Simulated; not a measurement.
# Rutile ZnF2

The numbers are results of r²SCAN (PAW), not measurements.

Settings: plane-wave cutoff 560 eV, 8×8×12 k mesh (along the axes of the cell as run), Fermi–Dirac smearing 0.01 eV, scalar-relativistic PAW data made under PBE.

Cell (relaxed at this level):

```
ZnF2
1.0
    4.70329     0.00000     0.00000
    0.00000     4.70329     0.00000
    0.00000     0.00000     3.12656
Zn F
2 4
Direct
  0.00000   0.00000   0.00000
  0.50000   0.50000   0.50000
  0.30318   0.30318   0.00000
  0.80318   0.19682   0.50000
  0.19682   0.80318   0.50000
  0.69682   0.69682   0.00000
```

| Quantity | Result |
|---|---|
| bulk modulus | 116 GPa |
| band gap | 4.28 eV (direct) |

Measured, for comparison: band gap 7.5 ± 0.5 eV (temperature not stated, midpoint of the printed range; as tabulated in Kurzydłowski et al. (2020), arXiv:1912.01850). Computed (rounded) less measured: band gap -3.22 eV.

Note: the bulk modulus comes from volumes at which shape and atoms were relaxed.

Static lattice: no zero-point or thermal effects.
